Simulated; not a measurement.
Base system: HfO2 (space group P4_2/nmc, No. 137).

```cif
data_Hf2O4
_chemical_formula_sum 'Hf2 O4'
_space_group_name_H-M_alt 'P 1'
_space_group_IT_number 1
_cell_length_a 3.56753
_cell_length_b 3.56753
_cell_length_c 5.16669
_cell_angle_alpha 90.000
_cell_angle_beta 90.000
_cell_angle_gamma 90.000
loop_
_space_group_symop_operation_xyz
  'x, y, z'
loop_
_atom_site_label
_atom_site_type_symbol
_atom_site_fract_x
_atom_site_fract_y
_atom_site_fract_z
_atom_site_occupancy
Hf1 Hf 0.00000 0.00000 0.00000 1
Hf2 Hf 0.50000 0.50000 0.50000 1
O1 O 0.00000 0.50000 0.20010 1
O2 O 0.00000 0.50000 0.70010 1
O3 O 0.50000 0.00000 0.29990 1
O4 O 0.50000 0.00000 0.79990 1
```

Computed with PBEsol, no SOC, earlier PAW set.

Before the change:

Width of the top valence band: 1.02 eV
Gap character: indirect, A → Γ

One thing is altered: every lattice vector is stretched by 1.49 %, atoms relaxed at fixed cell.

Problem. What does the calculation give for the largest internal atomic displacement, width of the top valence band and gap character after the change?

Solution. The largest internal atomic displacement comes out as 0.044 Å; the width of the top valence band falls by 0.04 eV (1.02 eV → 0.98 eV); the gap character changes from indirect, A → Γ to indirect, k = (0.222, 0.222, 0) in the run's primitive reciprocal basis → Γ. That k is a point of the 9 × 9 × 7 mesh on the Γ–M line, so the exact position of the maximum is known only to the mesh spacing.

With Hf present, leaving out spin-orbit coupling can change the band edges. The changed cell carries an imposed strain; the base cell is relaxed. Whether these cells are dynamically stable was not tested. This is not the structure that HfO2 has at room temperature and ambient pressure.
